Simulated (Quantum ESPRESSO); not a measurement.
**Quantum ESPRESSO run on Ba₃CoN₃ (P6_3/m, 14 atoms in the cell): self-consistent single point**

Method: LDA (PZ), PSlibrary ultrasoft (LDA) pseudopotentials (plane waves; Quantum ESPRESSO 7.5).

The input file:

```fortran
&control
  calculation = 'scf',
  prefix = 'scf',
  outdir = './tmp/',
  pseudo_dir = './',
  tprnfor = .true.,
  tstress = .true.,
/
&system
  ibrav = 0,
  celldm(1) = 15.3229010089,
  nat = 14,
  ntyp = 3,
  ecutwfc = 55,
  ecutrho = 385,
  occupations = 'smearing',
  smearing = 'marzari-vanderbilt',
  degauss = 0.0073499,
/
&electrons
  conv_thr = 1.0d-10,
  mixing_beta = 0.7,
/
ATOMIC_SPECIES
Ba   137.3270  Ba.pz-spn-rrkjus_psl.1.0.0.UPF
Co    58.9332  Co.pz-n-rrkjus_psl.1.0.0.UPF
N     14.0070  N.pz-n-rrkjus_psl.1.0.0.UPF
ATOMIC_POSITIONS crystal
Ba    0.9187700000    0.6362400000    0.2500000000
Ba    0.0812300000    0.3637600000    0.7500000000
Ba    0.2825300000    0.9187700000    0.7500000000
Ba    0.7174700000    0.0812300000    0.2500000000
Ba    0.3637600000    0.2825300000    0.2500000000
Ba    0.6362400000    0.7174700000    0.7500000000
Co    0.6666666667    0.3333333333    0.7500000000
Co    0.3333333333    0.6666666667    0.2500000000
N     0.8723200000    0.5591200000    0.7500000000
N     0.1276800000    0.4408800000    0.2500000000
N     0.3132000000    0.8723200000    0.2500000000
N     0.6868000000    0.1276800000    0.7500000000
N     0.4408800000    0.3132000000    0.7500000000
N     0.5591200000    0.6868000000    0.2500000000
K_POINTS automatic
3 3 4  0 0 0
CELL_PARAMETERS alat
   1.0000000000     0.0000000000     0.0000000000
  -0.5000000000     0.8660254038     0.0000000000
   0.0000000000     0.0000000000     0.6946425538
```

Output (repeated stretches shortened):

```
     file Ba.pz-spn-rrkjus_psl.1.0.0.UPF: wavefunction(s)  5S 6S renormalized
     file Co.pz-n-rrkjus_psl.1.0.0.UPF: wavefunction(s)  3D renormalized
     Message from routine setup:
     using ibrav=0 with symmetry is DISCOURAGED, use correct ibrav instead
     G-vector sticks info
     --------------------
     sticks:   dense  smooth     PW     G-vecs:    dense   smooth      PW
     Sum        6217    3571    979               276115   119289   17421

     bravais-lattice index     =            0
     lattice parameter (alat)  =      15.3229  a.u.
     unit-cell volume          =    2164.2878 (a.u.)^3
     number of atoms/cell      =           14
     number of atomic types    =            3
     number of electrons       =       108.00
     number of Kohn-Sham states=           65
     kinetic-energy cutoff     =      55.0000  Ry
     charge density cutoff     =     385.0000  Ry
     scf convergence threshold =      1.0E-10
     mixing beta               =       0.7000
     number of iterations used =            8  plain     mixing
     Exchange-correlation= LDA
                           (   1   1   0   0   0   0   0)

     crystal axes: (cart. coord. in units of alat)
               a(1) = (   1.000000   0.000000   0.000000 )
               a(2) = (  -0.500000   0.866025   0.000000 )
               a(3) = (   0.000000   0.000000   0.694643 )

     reciprocal axes: (cart. coord. in units 2 pi/alat)
               b(1) = (  1.000000  0.577350 -0.000000 )
               b(2) = (  0.000000  1.154701  0.000000 )
               b(3) = (  0.000000 -0.000000  1.439589 )

     ./Ba.pz-spn-rrkjus_psl.1.0.0.UPF
     Pseudo is Ultrasoft + core correction, Zval = 10.0
     Using radial grid of 1251 points,  7 beta functions with:
     Q(r) pseudized with 0 coefficients

     ./Co.pz-n-rrkjus_psl.1.0.0.UPF
     Pseudo is Ultrasoft + core correction, Zval =  9.0
   [... lines left out ...]
        13        N      tau(  13) = (   0.2842800   0.2712392   0.5209819  )
        14        N      tau(  14) = (   0.2157200   0.5947862   0.1736606  )

     number of k points=     9  Marzari-Vanderbilt smearing, width (Ry)=  0.0073
                       cart. coord. in units 2pi/alat
        k(    1) = (   0.0000000   0.0000000   0.0000000), wk =   0.0555556
        k(    2) = (   0.0000000   0.0000000   0.3598973), wk =   0.1111111
        k(    3) = (   0.0000000   0.0000000  -0.7197947), wk =   0.0555556
        k(    4) = (   0.0000000   0.3849002   0.0000000), wk =   0.3333333
        k(    5) = (   0.0000000   0.3849002   0.3598973), wk =   0.6666667
        k(    6) = (   0.0000000   0.3849002  -0.7197947), wk =   0.3333333
        k(    7) = (   0.3333333   0.5773503   0.0000000), wk =   0.1111111
        k(    8) = (   0.3333333   0.5773503   0.3598973), wk =   0.2222222
        k(    9) = (   0.3333333   0.5773503  -0.7197947), wk =   0.1111111

     Dense  grid:   276115 G-vectors     FFT dimensions: (  96,  96,  72)

     Smooth grid:   119289 G-vectors     FFT dimensions: (  75,  75,  54)

     Initial potential from superposition of free atoms

     starting charge     107.9127, renormalised to     108.0000
     Self-consistent Calculation

     iteration #  1     ecut=    55.00 Ry     beta= 0.70
     Davidson diagonalization with overlap
     ethr =  1.00E-02,  avg # of iterations =  6.8

     negative rho (up, down):  3.353E-02 0.000E+00

     total energy              =    -649.18086260 Ry
     estimated scf accuracy    <       5.67625074 Ry

     iteration #  2     ecut=    55.00 Ry     beta= 0.70
     Davidson diagonalization with overlap
     ethr =  5.26E-03,  avg # of iterations =  5.9

     negative rho (up, down):  3.704E-03 0.000E+00

     total energy              =    -639.28681030 Ry
     estimated scf accuracy    <   15707.19526097 Ry

     iteration #  3     ecut=    55.00 Ry     beta= 0.70
     Davidson diagonalization with overlap
     ethr =  5.26E-03,  avg # of iterations =  3.8

     negative rho (up, down):  4.541E-01 0.000E+00

     total energy              =    -644.68627316 Ry
     estimated scf accuracy    <    3532.35077059 Ry

   [... 86 blocks of this kind left out ...]

     iteration # 90     ecut=    55.00 Ry     beta= 0.70
     Davidson diagonalization with overlap
     ethr =  5.80E-13,  avg # of iterations =  1.0

     total energy              =    -652.42672492 Ry
     estimated scf accuracy    <          3.7E-10 Ry

     iteration # 91     ecut=    55.00 Ry     beta= 0.70
     Davidson diagonalization with overlap
     ethr =  3.42E-13,  avg # of iterations =  1.0
     End of self-consistent calculation

          k = 0.0000 0.0000 0.0000 ( 14869 PWs)   bands (ev):

   -19.0018 -18.8644 -18.8644 -18.8241 -18.8241 -18.8048  -5.6113  -5.2891
    -5.2891  -5.2576  -5.0769  -5.0769  -4.6987  -4.6360  -4.2138  -4.2138
    -4.1613  -4.1613  -4.1530  -4.0242  -4.0242  -3.8846  -3.8846  -3.6718
    -3.5843  -3.3924  -3.2549  -3.2549  -3.0818  -3.0818   4.5362   4.5362
     4.5916   4.5916   4.7135   4.7853   5.5578   5.5578   5.6907   5.6907
     5.7167   5.7167   5.8212   5.8212   6.2828   6.4946   6.8632   6.8900
     7.3350   7.3485   8.6711   8.9437   8.9437   9.1399   9.1399   9.2208
     9.2208   9.5969   9.5969   9.8224  10.4619  10.7327  10.7327  11.0188
    11.4995

          k = 0.0000 0.0000 0.3599 ( 14935 PWs)   bands (ev):

   -18.9727 -18.8574 -18.8574 -18.8333 -18.8289 -18.8289  -5.7707  -5.5360
    -5.5360  -5.4759  -5.4064  -5.4064  -4.6473  -4.4964  -4.1801  -4.1187
    -4.1187  -3.9198  -3.9198  -3.9021  -3.9021  -3.8187  -3.7703  -3.7703
    -3.3495  -3.0863  -3.0863  -3.0545  -2.9935  -2.9935   4.5583   4.5583
     4.5909   4.5909   4.7507   4.7607   5.2487   5.2487   5.4479   5.4479
     5.7478   5.7478   5.8759   5.8759   6.0080   6.2474   6.8694   6.8717
     7.2442   7.2585   8.5907   8.5907   8.6923   8.6923   8.8383   9.1917
     9.1917   9.4705   9.4705   9.8678  10.3758  10.5394  11.3350  11.3350
    11.5032

   [... 7 blocks of this kind left out ...]

     the Fermi energy is     8.8236 ev

!    total energy              =    -652.42672492 Ry
     estimated scf accuracy    <          5.6E-11 Ry
     smearing contrib. (-TS)   =       0.00091382 Ry
     internal energy E=F+TS    =    -652.42763874 Ry

     The total energy is F=E-TS. E is the sum of the following terms:
     one-electron contribution =    -157.55337795 Ry
     hartree contribution      =     144.41738384 Ry
     xc contribution           =    -219.41877830 Ry
     ewald contribution        =    -419.87286633 Ry

     convergence has been achieved in  91 iterations

     Forces acting on atoms (cartesian axes, Ry/au):

     atom    1 type  1   force =     0.00658792   -0.00695234   -0.00000000
     atom    2 type  1   force =    -0.00658792    0.00695234   -0.00000000
     atom    3 type  1   force =     0.00931486    0.00222914   -0.00000000
     atom    4 type  1   force =    -0.00931486   -0.00222914    0.00000000
     atom    5 type  1   force =     0.00272694    0.00918147    0.00000000
     atom    6 type  1   force =    -0.00272694   -0.00918147   -0.00000000
     atom    7 type  2   force =    -0.00000000   -0.00000000   -0.00000000
     atom    8 type  2   force =     0.00000000    0.00000000    0.00000000
     atom    9 type  3   force =    -0.01305360   -0.02575132    0.00000000
     atom   10 type  3   force =     0.01305360    0.02575132    0.00000000
     atom   11 type  3   force =     0.01577449   -0.02418041    0.00000000
     atom   12 type  3   force =    -0.01577449    0.02418041    0.00000000
     atom   13 type  3   force =     0.02882809    0.00157091    0.00000000
     atom   14 type  3   force =    -0.02882809   -0.00157091    0.00000000

     Total force =     0.074509     Total SCF correction =     0.000002

          total   stress  (Ry/bohr**3)                   (kbar)     P=      -62.76
  -0.00046034   0.00000000   0.00000000          -67.72        0.00        0.00
   0.00000000  -0.00046034   0.00000000            0.00      -67.72        0.00
   0.00000000   0.00000000  -0.00035926            0.00        0.00      -52.85

   JOB DONE.
```

The run converged in 91 iterations.

The starting cell comes from a database of computed structures (which also holds hypothetical and non-ambient phases and stackings), without a prior relaxation at this level. Spin polarisation is off, so a magnetic state, if there is one, cannot be reached. With a pressure of about -6 GPa the cell is away from its equilibrium volume at this level.

Cost on one core of a shared machine: roughly 30 min.
